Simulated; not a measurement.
## Response to strain in HgTe

Consider HgTe in the zinc blende structure (space group F-43m, No. 216; a = 6.510 Å). Axes: x, y, z lie along the cube axes.

Strains are applied to the cell and any free atomic positions relax; under biaxial strain the out-of-plane vector relaxes too.

Method: PBEsol/PAW, scalar-relativistic without spin-orbit coupling.

Candidates:
(a) biaxial strain −2.50 %, plane normal [001], relaxed out of plane
(b) biaxial strain −3.00 %, plane normal [001], relaxed out of plane
(c) biaxial strain −0.50 %, plane normal [001], relaxed out of plane

Notes on the quantities. energy relative to the base: free energy F.

Q: Order them by energy relative to the base, lowest first.

A: (c) biaxial strain −0.50 %, plane normal [001], relaxed out of plane (+0.2 meV/atom), (a) biaxial strain −2.50 %, plane normal [001], relaxed out of plane (+5.4 meV/atom), (b) biaxial strain −3.00 %, plane normal [001], relaxed out of plane (+7.8 meV/atom)

A case with no gap was solved on a k-mesh chosen for an insulator, which is coarse for it. Whether these cells are dynamically stable was not tested. All final runs are without spin polarisation.
